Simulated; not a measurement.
# ZnCu2SnS4: pressure series

Take ZnCu2SnS4 (space group I-4, No. 82) as the base.

```yaml
crystal:
  lattice:
    - [-2.73414, 2.73414, 5.46751]
    - [2.73414, -2.73414, 5.46751]
    - [2.73414, 2.73414, -5.46751]
  atoms:
    - { symbol: Cu, position: [0.00000, 0.00000, 0.00000] }
    - { symbol: Cu, position: [0.75000, 0.25000, 0.50000] }
    - { symbol: Zn, position: [0.25000, 0.75000, 0.50000] }
    - { symbol: Sn, position: [0.50000, 0.50000, 0.00000] }
    - { symbol: S, position: [0.37106, 0.89568, 0.00795] }
    - { symbol: S, position: [0.10432, 0.11226, 0.47538] }
    - { symbol: S, position: [0.88774, 0.36311, 0.99205] }
    - { symbol: S, position: [0.63689, 0.62894, 0.52462] }
```

Cell and atoms are relaxed at each pressure.

Calculations: PBE, no spin-orbit coupling.

```json
[
 {"pressure (GPa)": "0", "volume per atom (Å³/atom)": "20.436"},
 {"pressure (GPa)": "2.1", "volume per atom (Å³/atom)": "?"},
 {"pressure (GPa)": "4.5", "volume per atom (Å³/atom)": "19.290"},
 {"pressure (GPa)": "9", "volume per atom (Å³/atom)": "18.431"},
 {"pressure (GPa)": "15", "volume per atom (Å³/atom)": "17.543"},
 {"pressure (GPa)": "22.5", "volume per atom (Å³/atom)": "16.684"}
]
```

Task: Fit the third-order Birch–Murnaghan form P(V) = (3B₀/2)[(V₀/V)^(7/3) − (V₀/V)^(5/3)]·[1 + (3/4)(B₀′ − 4)((V₀/V)^(2/3) − 1)] (squares taken in P) to the rows shown and predict the withheld row.

Result: Least squares on the printed values gives V₀ = 20.435 Å³/atom, B₀ = 68.0 GPa, B₀′ = 4.8; this predicts 19.855 Å³/atom, and the run gives 19.854 Å³/atom, in agreement.

Load acts through the strain it causes; cell and atoms are relaxed under it. No phonon test of stability was made. No other phases were tried under pressure. All final runs are without spin polarisation.
